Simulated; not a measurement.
We consider wurtzite ZnTe (metastable phase), described by r²SCAN (plane waves, PAW).

Numerical settings: plane-wave cutoff 560 eV, 12×12×6 k mesh (along the axes of the cell as run), Fermi–Dirac smearing 0.01 eV, scalar-relativistic PAW data made under PBE.

Response to compression and expansion:

Shape and atoms are relaxed at each volume.

```json
[
 {"V (Å³/atom)": "27.440", "P (GPa)": "2.21", "direct gap at Γ (eV)": "2.036", "c (Å)": "7.011", "a (Å)": "4.252"},
 {"V (Å³/atom)": "28.012", "P (GPa)": "1.05", "direct gap at Γ (eV)": "1.928", "c (Å)": "7.058", "a (Å)": "4.282"},
 {"V (Å³/atom)": "28.584", "P (GPa)": "0.00", "direct gap at Γ (eV)": "1.827", "c (Å)": "7.101", "a (Å)": "4.312"},
 {"V (Å³/atom)": "29.156", "P (GPa)": "-0.93", "direct gap at Γ (eV)": "1.725", "c (Å)": "7.148", "a (Å)": "4.340"},
 {"V (Å³/atom)": "29.727", "P (GPa)": "-1.77", "direct gap at Γ (eV)": "1.632", "c (Å)": "7.190", "a (Å)": "4.370"}
]
```

A straight line through the gaps at Γ against ln V gives a volume deformation potential dE_g(Γ)/d ln V of -5.1 eV: the gap at Γ widens under compression.

Spin–orbit coupling is not included; with these elements it can move the gap by several tenths of an eV or more.
